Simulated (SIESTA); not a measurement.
## Converging shifted k-point meshes: I (Cm, 4 atoms in the cell)

```yaml
crystal:
  lattice:
    - [2.40218, -3.64590, 0.00000]
    - [2.40218, 3.64590, 0.00000]
    - [0.00000, 0.00000, 9.81937]
  atoms:
    - { symbol: I, position: [0.84600, 0.84600, 0.88809] }
    - { symbol: I, position: [0.65400, 0.65400, 0.38300] }
    - { symbol: I, position: [0.34600, 0.34600, 0.61700] }
    - { symbol: I, position: [0.15400, 0.15400, 0.11700] }
```

Method of the run: GGA PBE, numerical atomic orbitals DZP, PseudoDojo PBE standard norm-conserving potentials (rewritten from UPF to PSML) (SIESTA 5.4.2).

Base settings: XC.functional = GGA; XC.authors = PBE; potentials = PseudoDojo PBE standard; PAO.BasisSize = DZP; PAO.EnergyShift = 0.01 Ry; MeshCutoff = 300 Ry; kgrid.MonkhorstPack = 6 6 3; OccupationFunction = FD; ElectronicTemperature = 0.02 eV; MaxSCFIterations = 150.

Only quantities that move along the ladder and can be compared are tabulated.

Core times come from one kind of shared machine, to one figure; runs under 30 s give none.

The starting cell has typed, rounded lattice constants, without a prior relaxation at this level. Its lattice was rescaled by up to half a per cent. One atom was moved a little off its site on purpose. Values carry the incompleteness of an atom-centred basis. In the base run, forces exceed 1 eV/Å.

Steps (kgrid.MonkhorstPack): 2 2 1 shifted by 0.5 0.5 0.5; 3 3 1 shifted by 0.5 0.5 0.5; 3 3 2 shifted by 0.5 0.5 0.5; 4 4 2 shifted by 0.5 0.5 0.5; 5 5 2 shifted by 0.5 0.5 0.5; 6 6 3 shifted by 0.5 0.5 0.5; 7 7 3 shifted by 0.5 0.5 0.5; 8 8 4 shifted by 0.5 0.5 0.5; 9 9 4 shifted by 0.5 0.5 0.5; 10 10 4 shifted by 0.5 0.5 0.5; 11 11 5 shifted by 0.5 0.5 0.5; 12 12 5 shifted by 0.5 0.5 0.5; 13 13 6 shifted by 0.5 0.5 0.5; 15 15 6 shifted by 0.5 0.5 0.5; 16 16 7 shifted by 0.5 0.5 0.5; 18 18 8 shifted by 0.5 0.5 0.5.

Question: What is the coarsest kgrid.MonkhorstPack that holds the free energy within 0.5 meV/atom of the last step, with all finer ones?

Answer: 6 6 3 shifted by 0.5 0.5 0.5; the step before is off by 1.3 meV/atom.

Question: What is the coarsest kgrid.MonkhorstPack that holds the pressure within 0.05 GPa of the last step, with all finer ones?

Answer: 4 4 2 shifted by 0.5 0.5 0.5; the step before is off by 0.06 GPa.

Question: What is the coarsest kgrid.MonkhorstPack that holds the forces within 0.02 eV/Å of the last step, with all finer ones?

Answer: 4 4 2 shifted by 0.5 0.5 0.5; the step before is off by 0.037 eV/Å.

```tsv
kgrid.MonkhorstPack	free energy less the last step's (meV/atom)	pressure (GPa)	largest difference of a force vector from the last step's (eV/Å)	core time / last (rough)
2 2 1 shifted by 0.5 0.5 0.5	41.69	-0.89	0.439	–
3 3 1 shifted by 0.5 0.5 0.5	38.14	-0.33	0.119	–
3 3 2 shifted by 0.5 0.5 0.5	1.53	-0.63	0.037	–
4 4 2 shifted by 0.5 0.5 0.5	-1.90	-0.60	0.014	–
5 5 2 shifted by 0.5 0.5 0.5	-1.29	-0.60	0.009	–
6 6 3 shifted by 0.5 0.5 0.5	0.04	-0.58	0.000	–
7 7 3 shifted by 0.5 0.5 0.5	0.04	-0.58	0.000	–
8 8 4 shifted by 0.5 0.5 0.5	0.00	-0.58	0.000	–
9 9 4 shifted by 0.5 0.5 0.5	0.00	-0.58	0.000	–
10 10 4 shifted by 0.5 0.5 0.5	0.00	-0.58	0.000	–
11 11 5 shifted by 0.5 0.5 0.5	0.00	-0.58	0.000	0.4
12 12 5 shifted by 0.5 0.5 0.5	0.00	-0.58	0.000	0.6
13 13 6 shifted by 0.5 0.5 0.5	0.00	-0.58	0.000	0.5
15 15 6 shifted by 0.5 0.5 0.5	0.00	-0.58	0.000	0.7
16 16 7 shifted by 0.5 0.5 0.5	0.00	-0.58	0.000	0.7
18 18 8 shifted by 0.5 0.5 0.5	0.00	-0.58	0.000	1
```
